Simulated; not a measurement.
Starting structure for F on the 1x1 (0001) surface of hcp Ru, one in a 2x1 cell, started at the site 'bridge Ru-Ru (span 2.7 Å)'.

```yaml
crystal:
  lattice:
    - [5.44280, 0.00000, 0.00000]
    - [-1.36070, 2.35680, 0.00000]
    - [0.00000, 0.00000, 25.50000]
  atoms:
    - { symbol: Ru, position: [0.33333, 0.33333, 0.37633] }
    - { symbol: Ru, position: [0.83333, 0.33333, 0.37633] }
    - { symbol: Ru, position: [0.16667, 0.66667, 0.45766] }
    - { symbol: Ru, position: [0.66667, 0.66667, 0.45766] }
    - { symbol: Ru, position: [0.33333, 0.33333, 0.54234] }
    - { symbol: Ru, position: [0.83333, 0.33333, 0.54234] }
    - { symbol: Ru, position: [0.16667, 0.66667, 0.62367] }
    - { symbol: Ru, position: [0.66667, 0.66667, 0.62367] }
    - { symbol: F, position: [0.16667, 0.16667, 0.68563] }
```

The numbers are results of PBE (plane waves to 420 eV, PAW), not measurements.

Model: 9-atom slab, 6.3 Å thick at the start under the adsorbate (thin: gaps and levels are the slab's own), 6x12x1 mesh, Fermi-Dirac 0.1 eV, dipole correction, 4 atoms held, the rest relaxed; symmetry of the start imposed; no spin, no spin-orbit, no U, no dispersion correction. Held atoms (counted from 1): 1, 2, 3, 4.

Q: Which atoms move most when this structure relaxes, how far, and what energy is gained?

A: the energy falls by 0.28 eV. At the end it is bonded to Ru. In PBE it is, or lies within 0.03 eV of, the lowest of the starts that converged. Moves over a fifth of the largest (Å, atoms counted from 1):

```tsv
atom	Δx	Δy	Δz
F9	-0.90	-0.52	0.08
```

Path of the relaxation:

```tsv
step	E − E_final (eV)	largest force component (eV/Å)
1	0.282	1.150
3	0.196	0.196
4	0.171	0.158
6	0.121	0.207
8	0.072	0.229
10	0.008	0.320
11	0.001	0.104
13	0.000	0.024
```
